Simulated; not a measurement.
## Ca: point defects

Start from a 12-atom supercell of Ca in the fcc (Cu type) structure (space group Fm-3m, No. 225) at its relaxed geometry.

```xyz
12
Lattice="0.0000 5.5265 5.5265 5.5265 -5.5265 5.5265 5.5265 5.5265 0.0000" Properties=species:S:1:pos:R:3 pbc="T T T"
Ca     0.0000     0.0000     0.0000
Ca     2.7633     2.7633     0.0000
Ca     2.7633     0.0000     2.7633
Ca     5.5265     2.7633     2.7633
Ca     5.5265     0.0000     5.5265
Ca     8.2898     2.7633     5.5265
Ca     0.0000     2.7633     2.7633
Ca     2.7633     5.5265     2.7633
Ca     2.7633     2.7633     5.5265
Ca     5.5265     5.5265     5.5265
Ca     5.5265     2.7633     8.2898
Ca     8.2898     5.5265     8.2898
```

One neutral defect a cell, atoms relaxed at fixed cell.

Calculations: PBE (PAW, no SOC).

| case | pressure | largest displacement of a host atom from its site in the perfect cell |
|---|---|---|
| perfect supercell | 0.0 GPa | – |
| H interstitial (started 2.76 Å from the nearest host atom) | -0.4 GPa | 0.06 Å |
| H interstitial (started 2.39 Å from the nearest host atom), symmetric start | 0.0 GPa | 0.16 Å |
| Sc on a Ca site | -0.8 GPa | 0.09 Å |
| Li interstitial (started 2.76 Å from the nearest host atom) | 1.2 GPa | 0.18 Å |
| K on a Ca site | 0.6 GPa | 0.06 Å |

In so small a cell the defect repeats every few ångströms: this is an ordered compound, not a dilute defect. Defects with a symmetric start kept the site's symmetry and may sit on a saddle; the others started slightly shaken. All final runs are without spin polarisation.
